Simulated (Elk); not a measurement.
A self-consistent single point of CsI (P1, 2 atoms in the cell) with Elk.

Level of theory: PBE, spin-orbit coupling in second variation, all-electron FP-LAPW, Elk's shipped species files, APW+lo basis with extra local orbitals (Elk).

```yaml
crystal:
  lattice:
    - [4.66521, 0.00000, 0.00000]
    - [0.00000, 4.66521, 0.00000]
    - [0.00000, 0.00000, 4.66521]
  atoms:
    - { symbol: Cs, position: [0.99783, 0.99633, 0.99970] }
    - { symbol: I, position: [0.50217, 0.50367, 0.50030] }
```

Reference input (self-consistent single point, DFT, PBE, all-electron FP-LAPW, Elk's shipped species files, APW+lo basis with extra local orbitals): xctype = 20; rgkmax = 7.5; swidth = 0.00183747 Ha; ngridk = 5 5 5; gmaxvr = 16 1/bohr; nxlo = 2; lorbcnd = true; lmaxi = 3; maxscl = 100. This run's input differs from it in these lines:

```diff
@@ -5,2 +5,5 @@
   20
+
+spinorb
+  .true.
 
@@ -20,2 +23,5 @@
   3
+
+nempty
+  10
```

The program printed (abridged):

```
│ Self-consistent loop started │
│ Loop number : 1 │
 total energy                :     -14919.4562307
 total moment                :  -0.9859038399E-11 -0.1494498346E-10  0.1411220773E-11
│ Loop number : 2 │
 total energy                :     -14919.3891813
 total moment                :   0.9849967643E-11  0.5324741746E-11  0.5260303806E-10
RMS change in Kohn-Sham potential (target) :   0.7236172109E-01 (  0.1000000000E-05)
Absolute change in total energy (target)   :   0.6704934010E-01 (  0.1000000000E-03)
│ Loop number : 3 │
 total energy                :     -14918.8775241
   [... lines left out ...]
 total energy                :     -14909.6397932
 total moment                :   0.9455398428E-12  0.9946717083E-11 -0.2143981405E-10
RMS change in Kohn-Sham potential (target) :   0.6499353295E-07 (  0.1000000000E-05)
Absolute change in total energy (target)   :   0.1850339686E-03 (  0.1000000000E-03)
│ Loop number : 15 │
 total energy                :     -14909.6397941
 total moment                :   0.6222392486E-11  0.1145179475E-10 -0.9944538607E-11
RMS change in Kohn-Sham potential (target) :   0.2198155904E-07 (  0.1000000000E-05)
Absolute change in total energy (target)   :   0.4528561112E-04 (  0.1000000000E-03)
Convergence targets achieved

│ Loop number : 16 │

Energies :
 Fermi                       :     0.109945942461
 xc effective B-field        :    -0.888826212827E-20
 external B-field            :      0.00000000000
 total energy                :     -14909.6397921
 (external B-field energy excluded from total)

Density of states at Fermi energy :   0.5373577905E-07
 (states/Hartree/unit cell)

Estimated indirect band gap :   0.1272838577
 from k-point      1 to k-point      1
Estimated direct band gap   :   0.1272838577
 at k-point      1

Charges :
 core                        :    72.00000000
 valence                     :    36.00000000
 interstitial                :    4.048244637
 muffin-tins (core leakage)
  species :    1 (Cs)
   atom    1                 :    53.00176432     (  0.1229794135E-04)
  species :    2 (I)
   [... lines left out ...]
 muffin-tins
  species :    1 (Cs)
   atom    1                 :   0.2053000339E-10 -0.2710254557E-11 -0.3067092319E-10
  species :    2 (I)
   atom    1                 :  -0.9757817219E-11 -0.2332378924E-10  0.2201624541E-09
 total in muffin-tins        :   0.1077218617E-10 -0.2603404379E-10  0.1894915309E-09
 total moment                :   0.5757568966E-11  0.1612455695E-10 -0.2396136257E-10

│ Self-consistent loop stopped │
```

The run converged in 16 iterations. The count includes the last loop, which Elk runs after its targets are met. Against the reference run the gap on the mesh goes from 3.732 to 3.464 eV.

The starting cell comes from a database of computed structures (which also holds hypothetical and non-ambient phases and stackings), without a prior relaxation at this level. Its atoms were displaced at random from the sites of space group no. 221. Values depend on the basis (sphere radii, cutoffs, local orbitals), which need not be converged.

These are the values that this program gave, and no reference: the basis lacks p1/2 orbitals, which heavy p elements need under spin-orbit coupling.

Cost on one core of a shared machine: roughly 3 min.
